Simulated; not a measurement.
# bcc Mo (0 0 1) on tetragonal HfO2 (0 0 1), one O vacancy in the substrate about 2 Å from each interface (film strained to the substrate, started from cuts of the bulks and a machine-learned relaxation; slabs Hf20O46 and Mo30, which can lie off the formulas)

A periodic stack without vacuum, bcc Mo (0 0 1) on tetragonal HfO2 (0 0 1), one O vacancy in the substrate about 2 Å from each interface (film strained to the substrate, started from cuts of the bulks and a machine-learned relaxation; slabs Hf20O46 and Mo30, which can lie off the formulas): substrate slab Hf20O46, film Mo30, surface cells [[0, 2], [-2, 0]] and [[-2, 1], [-1, -2]], film strained by +2.0 and +2.0 %, outermost planes O/O and Mo/Mo as cut, which need not be the usual terminations and can put a slab off its formula.

The start was prepared with a machine-learned potential, and the result is one local minimum, with the in-plane cell held and forces under 0.04 eV/Å; the film can end far from its bulk form.

Method: PBE (plane waves to 420 eV, PAW). Spin–orbit coupling is left out; the runs are not spin-polarised; PBE gaps are too small against experiment. Its k-point mesh 4×4×1, Fermi–Dirac width 0.05 eV.

```
Quantity                                                                                   Result
--------------------------------------------------------------------------------  ---------------
interface area                                                                            52.0 Å²
period                                                                                    24.19 Å
heights between the nearest atoms of the two slabs at the two interfaces          1.24 and 1.31 Å
Hf–Mo contacts across the interfaces within 1.22 times the sum of covalent radii  22, mean 3.58 Å
Mo–O contacts across the interfaces within 1.22 times the sum of covalent radii   20, mean 2.08 Å
```

```xyz
96
Lattice="7.2075 -0.0001 0.1318 0.0006 7.2088 -0.0325 2.2480 -1.0037 24.2381" Properties=species:S:1:pos:R:3 pbc="T T T"
Hf     1.4789     1.5737     2.0212
Hf     5.1689     1.6275     2.4819
Hf     1.9709     5.4087     2.0202
Hf     5.5157     5.0512     2.2100
Hf     7.0225     3.3421     5.0657
Hf     3.5760     3.2329     4.7148
Hf     7.1282    -0.2279     4.7019
Hf     3.4517    -0.4297     5.0098
O      6.8448     1.4506     1.1634
O      3.1290     2.5059     2.7885
O      7.2144     5.5807     1.2205
O      3.8349     5.4422     1.1191
O      7.2576     1.6755     3.7093
O      4.3681     1.2675     4.4079
O      7.6058     4.9957     3.8772
O      3.4029     5.0784     3.6880
O      1.5386     3.5026     1.1156
O      5.3430     3.4754     0.7454
O      1.8650    -0.0459     0.7523
O      4.3210     1.0726     0.7045
O      5.5053     3.4808     3.5149
O      1.9143    -0.0670     3.3504
O      5.7025    -0.3227     3.0408
Hf     1.5445     1.4089     7.2662
Hf     5.2655     1.5722     7.7028
Hf     1.7021     5.2075     7.5861
Hf     5.2240     5.0362     7.3674
Hf     7.4530     3.2639     9.9885
Hf     3.9571     3.4112    10.3474
Hf     7.6148    -0.2178    10.3896
Hf     3.8619    -0.3901    10.0713
O      6.9147     1.3444     6.3554
O      3.5179     1.0615     6.7677
O      7.2087     4.6637     6.6814
O      3.3744     5.0058     6.3656
O      7.1599     1.4144     9.0410
O      4.0101     1.5713     9.4547
O      7.4682     5.2141     9.2904
O      3.5379     5.0159     9.0258
O      1.7648     2.7664     5.4549
O      5.1659     3.2069     6.1044
O      1.5378    -0.4338     5.9645
O      5.4351    -0.9645     5.6260
O      1.6769     3.2106     8.2002
O      5.5401     3.4175     8.6998
O      1.9433    -0.1696     8.6447
O      5.2879    -0.4013     8.3964
Hf     1.9279     1.9509    12.6498
Hf     5.7395     2.1026    12.9164
Hf     2.1459     5.6773    12.9638
Hf     5.7580     5.4124    12.6948
O      3.9160     2.1303    12.1056
O      7.7045     5.4622    11.8381
O      3.7521     5.2349    11.6837
O      7.5358     2.0640    14.3602
O      5.0478     0.9449    14.3962
O      7.2494     6.0097    14.1163
O      4.1308     5.8148    14.2651
O      1.9839     3.2223    10.8825
O      5.8339     3.7160    11.3294
O      2.2022     0.1055    11.2579
O      5.6111    -0.2740    11.2207
O      2.1330     3.7505    13.7239
O      5.4885     3.7820    13.9494
O      2.3913     0.3287    13.8274
O      7.3530     1.6262    11.7019
Mo     6.8923     3.8246    17.3201
Mo     8.3523     0.8991    17.4024
Mo     3.9509     2.4103    17.1924
Mo     5.4875     6.6517    17.3399
Mo     2.5369     5.2625    17.2099
Mo     6.2283     1.5653    15.9045
Mo     7.6165     6.0329    15.9817
Mo     3.4375     0.1795    15.6085
Mo     4.7164     4.5883    15.7543
Mo     1.6536     3.0298    15.6545
Mo     6.8270     3.8124    20.4267
Mo     8.2853     0.9290    20.4986
Mo     3.9238     2.3861    20.3126
Mo     5.3822    -0.5145    20.4213
Mo     2.5207     5.2593    20.3560
Mo     6.1279     1.6555    18.9251
Mo     7.5865     5.9654    18.9925
Mo     3.2399     0.2042    18.8233
Mo     4.6738     4.5293    18.8677
Mo     9.0070     3.1044    18.9353
Mo     6.7997     3.6316    23.5195
Mo     8.2049     0.9430    23.6572
Mo     3.8008     2.4089    23.3702
Mo     5.4212    -0.4458    23.4716
Mo     2.5520     5.3581    23.4996
Mo     6.0067     1.6921    21.9870
Mo     7.5426     5.9295    22.0712
Mo     3.1989     0.2759    21.9532
Mo     4.5958     4.5309    21.9885
Mo     8.9755     3.1010    22.0503
```
